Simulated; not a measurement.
Functionals compared on the (10-10) surface of WC-type WN in its 1x1 cell (cut with top plane W, bottom plane N), outermost plane spacing 0.83 Å in the ideal cut, in the program (plane waves, PAW). The structure was relaxed with PBE; the other rows are single points on it, each with its references at the same level. Cutoff 420 eV. The surface energy is the mean of two unlike faces.

Set-up: 10 atoms, N5W5, 10.8 Å thick at the start; mesh 13x13x1; 0.1 eV smearing; dipole correction on; all atoms relaxed; symmetry of the start imposed; no spin, no spin-orbit, no U. These notes are the PBE run's.

```json
[
 {"functional": "PBE", "surface energy (J/m²)": "1.36", "work function of the top face (eV)": "4.80", "rough cost of the single point": "–"},
 {"functional": "LDA", "surface energy (J/m²)": "1.96", "work function of the top face (eV)": "5.09", "rough cost of the single point": "around 60 core-seconds (rough)"},
 {"functional": "PBEsol", "surface energy (J/m²)": "1.75", "work function of the top face (eV)": "4.91", "rough cost of the single point": "very roughly 60 core-seconds"},
 {"functional": "RPBE", "surface energy (J/m²)": "(withheld)", "work function of the top face (eV)": "(withheld)", "rough cost of the single point": "roughly 50 core-seconds"}
]
```

**Question.** Complete the blanks.

**Answer.** 
- RPBE, surface energy (J/m²): 1.13
- RPBE, work function of the top face (eV): 4.67

The program is a code for electronic structure.
